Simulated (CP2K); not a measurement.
Band structure of C (P1, 4 atoms in the cell).

```yaml
crystal:
  lattice:
    - [2.46729, 0.00000, 0.00000]
    - [-1.23365, 2.13674, 0.00000]
    - [0.00000, 0.00000, 7.80307]
  atoms:
    - { symbol: C, position: [0.01275, 0.01002, 0.25053] }
    - { symbol: C, position: [0.99178, 0.98961, 0.74904] }
    - { symbol: C, position: [0.32420, 0.66539, 0.25272] }
    - { symbol: C, position: [0.67127, 0.33498, 0.74770] }
```

Method: LDA (Pade form), GPW, DZVP-MOLOPT-SR-GTH basis, GTH-PADE potentials (GTH_POTENTIALS) in CP2K.

Settings: CUTOFF = 400 Ry; REL_CUTOFF = 40 Ry; SMEAR/METHOD = GAUSSIAN; SIGMA = 0.05 eV; KPOINTS/SCHEME = MACDONALD 13 13 4 0.03846153846 0.03846153846 0; XC_FUNCTIONAL = PADE; C/BASIS_SET = DZVP-MOLOPT-SR-GTH-q4; C/POTENTIAL = GTH-PADE-q4; METHOD = GPW; EPS_DEFAULT = 1e-10; EXTRAPOLATION = USE_GUESS; NGRIDS = 5; SCF_GUESS = ATOMIC; EPS_SCF = 1e-07.

The starting cell comes from a database of computed structures (which also holds hypothetical and non-ambient phases and stackings), without a prior relaxation at this level. Its atoms were displaced at random from the sites of space group no. 194. Values carry the incompleteness of an atom-centred basis.

Task: Predict the gap along the standard path and the places of the band edges.

Result: The gap along the path is 0.27 eV, direct at K to within 0.01 eV. Another conduction valley lies within 0.1 eV, so the order of the valleys is not sure.

Levels in eV from the top of the valence band on the SCF mesh, bands 5 to 9:
```csv
point,5,6,7,8,9
Γ,-3.61,-3.37,-2.45,-2.18,6.93
M,-6.59,-6.45,-2.52,-2.22,2.13
K,-10.39,-10.35,-0.17,0.10,0.37
A,-3.61,-3.37,-2.45,-2.18,7.49
L,-6.59,-6.45,-2.42,-2.30,2.19
H,-10.39,-10.35,-0.05,0.04,0.45
```

Higher empty bands are left out: an atom-centred basis made for the valence describes them poorly.
